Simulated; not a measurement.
**CrI3: response to strain**

The parent structure is CrI3 in the BiI3 type structure (space group R-3, No. 148; ferromagnetic; layered, stacked along the Cartesian z axis).

```
CELL_PARAMETERS angstrom
      3.40909     1.96824     6.49258
     -3.40909     1.96824     6.49258
      0.00000    -3.93648     6.49258
ATOMIC_POSITIONS crystal
  Cr 0.33385 0.33385 0.33385
  Cr 0.66615 0.66615 0.66615
  I  0.07827 0.73185 0.42930
  I  0.42930 0.07827 0.73185
  I  0.73185 0.42930 0.07827
  I  0.92173 0.26815 0.57070
  I  0.57070 0.92173 0.26815
  I  0.26815 0.57070 0.92173
```

Cartesian axes are those of the cell as printed.

Strains are applied to the cell and any free atomic positions relax; under biaxial strain the out-of-plane vector relaxes too.

The values are results of PBE-D3(BJ), no SOC, not measurements.

Notes on the quantities. energy relative to the base: free energy F. gap character: the k-points outside Γ and T are points of the Γ-centred 6×6×6 mesh, so the true band edge may lie between mesh points.

```tsv
variant	gap character	energy relative to the base	shortest interatomic distance
base	indirect, k = (0.167, 0.167, -1/3) in the run's primitive reciprocal basis → T	0 meV/atom	2.711 Å
biaxial strain −0.62 %, plane normal [001], relaxed out of plane	[?]	[?]	2.707 Å
biaxial strain +2.88 %, plane normal [001], relaxed out of plane	indirect, Γ → T	[?]	2.730 Å
isotropic strain −5.47 %	indirect, Γ → k = (1/3, -1/2, -1/3) in the run's primitive reciprocal basis	[?]	2.652 Å
isotropic strain +0.92 %	indirect, k = (0.167, 0.167, -1/3) in the run's primitive reciprocal basis → T	+1.4 meV/atom	2.719 Å
```

### Question
What belongs in the blanks?

### Answer

- biaxial strain −0.62 %, plane normal [001], relaxed out of plane, gap character: indirect, k = (0.167, 0.167, -1/3) in the primitive reciprocal basis of the cell as printed, or a point equivalent by symmetry → T, as in the base
- biaxial strain −0.62 %, plane normal [001], relaxed out of plane, energy relative to the base: +0.4 meV/atom
- biaxial strain +2.88 %, plane normal [001], relaxed out of plane, energy relative to the base: +9.0 meV/atom
- isotropic strain −5.47 %, energy relative to the base: +69 meV/atom

Other magnetic orders, which the real material may have, were not ruled out. With I present, leaving out spin-orbit coupling can change the band edges. Stability against distortions was not tested.
